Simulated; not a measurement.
A computed series for BaZrO3: response to strain

Start from BaZrO3 in the cubic perovskite structure (space group Pm-3m, No. 221; a = 4.227 Å). Axes: x, y, z lie along the cube axes.

Strains are applied to the cell and any free atomic positions relax; under biaxial strain the out-of-plane vector relaxes too; under stress the whole cell relaxes.

The values are results of Kohn–Sham DFT with the PBE functional, run with PAW and 420 eV plane waves, no spin-orbit coupling, not measurements.

Notes on the quantities. energy relative to the base: free energy F; pressure: mean of the normal stresses, compression positive.

```tsv
variant	energy relative to the base	pressure	band gap
base	0 meV/atom	0.00 GPa	3.18 eV
biaxial strain +0.44 %, plane normal [001], relaxed out of plane	+0.6 meV/atom	-0.94 GPa	3.14 eV
biaxial strain +3.17 %, plane normal [110], relaxed out of plane	+26 meV/atom	-5.51 GPa	2.81 eV
isotropic strain −4.30 %	+136 meV/atom	26.37 GPa	3.47 eV
isotropic strain −0.80 %	+4.2 meV/atom	___	3.24 eV
isotropic strain +3.52 %	+70 meV/atom	___	2.92 eV
uniaxial strain ε_zz = −2.08 %	___	3.41 GPa	3.16 eV
uniaxial stress, 2 GPa compression along x	___	–	3.16 eV
tensor shear ε_xz = +0.82 %	+1.0 meV/atom	0.01 GPa	3.11 eV
```

Problem. What belongs in the blanks?

Solution. 
- isotropic strain −0.80 %, pressure: 3.80 GPa
- isotropic strain +3.52 %, pressure: -12.34 GPa
- uniaxial strain ε_zz = −2.08 %, energy relative to the base: +6.4 meV/atom
- uniaxial stress, 2 GPa compression along x, energy relative to the base: +0.7 meV/atom

Stability under load was not tested beyond the relaxation.
